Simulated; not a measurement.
Start from Na in the bcc (W type) structure (space group Im-3m, No. 229; a = 4.197 Å).

The other end (x = 1) is K in the bcc (W type) structure (space group Im-3m, No. 229): 73.74 Å³/atom, gap zero.

Calculations: DFT with PBE, PAW potentials and a 420 eV plane-wave cutoff, without spin-orbit coupling, earlier PAW set.

Before the change:

The volume per atom is 36.96 Å³.

One thing is altered: K replaces 66.7 % of the Na, ordered in a cell of 3 atoms (starting symmetry I4/mmm) and fully relaxed.

Tabulated Pauling electronegativity and covalent radius: Na 0.93, 1.66 Å; K 0.82, 2.03 Å.

Starting cell:

```
K2Na
1.0
    0.00000    -4.97269     0.00000
    0.00000     0.00000    -4.97269
    7.45904     2.48635     2.48635
Na K
1 2
Direct
  0.00000   0.00000   0.00000
  0.33333   0.33333   0.66667
  0.66667   0.66667   0.33333
```

**Question.** What does the calculation give for the mixing energy and volume per atom after the change?

**Answer.** The mixing energy is +0.01 eV/atom (to 0.01 eV only: unlike meshes or grids); the volume per atom goes up by 23.61 Å³ to 60.57 Å³.

Each cell is one ordered arrangement of few atoms, which overstates ordering effects compared with a random alloy. Stability against distortions was not tested.
